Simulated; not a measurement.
How the smallest direct gap on the k points sampled of MgF2 (Pnnm, No. 58; start mp-1072956) moves with the method

No measured value is used here.

| level (code) | value (eV) |
|---|---|
| LDA | 6.73 |
| PBEsol | 6.89 |
| r²SCAN | 7.98 |
| HSE06 | 9.38 |
| PBE0 | 10.15 |
| r²SCAN0 | 10.72 |
| G0W0@PBEsol | 11.85 ± 0.02 |

Computed values are for a static lattice.  A ± on a computed value is a rough bar: the spread of its extrapolation, a floor set from checks against published values, or a statistical error. Values are at the PBEsol cell. Cutoffs and k meshes differ between the levels. The program's density-functional and Hartree–Fock values are scalar-relativistic unless marked +SOC, with PAW data made under PBE.

The start is a Materials Project structure. Its PBEsol cell is labelled Pnnm, but with a = 4.638 Å and b = 4.640 Å it is practically the tetragonal rutile structure, the ordinary form of MgF2.

The program is a quantum-chemistry and plane-wave code.
